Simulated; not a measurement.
In a free triangular strip chain of Ca atoms, spin-degenerate bands cross the Fermi level 3 times between Γ and the zone edge.

The numbers are results of PBE (plane waves to 420 eV, PAW), not measurements. Mesh 1×1×72. No spin polarisation, so a magnetic state wasn't tested. It repeats along c; a and b span vacuum. A hypothetical model. The filled and empty bands overlap by only about 0.09 eV, and the electron pocket at Γ is just 0.014 eV deep, so a small shift of the bands, by another functional for instance, could change the number of crossings. Symmetry and one short period hold its shape; lower forms weren't sought. Pairing along the axis, which can open a gap, is among the distortions not tried.

Question: What are the conductance and the two-terminal resistance of a perfect, endless piece?

Answer: Each crossing on the half of the zone with k > 0 has a partner at −k, so it gives one mode in each direction. Counting spin there are 6 modes, each carrying e²/h = 38.74 μS. G = 6 × 38.74 = 232.4 μS and R = 1/G = 4.30 kΩ, whatever the length. Scattering by phonons, roughness and contacts can only raise R.
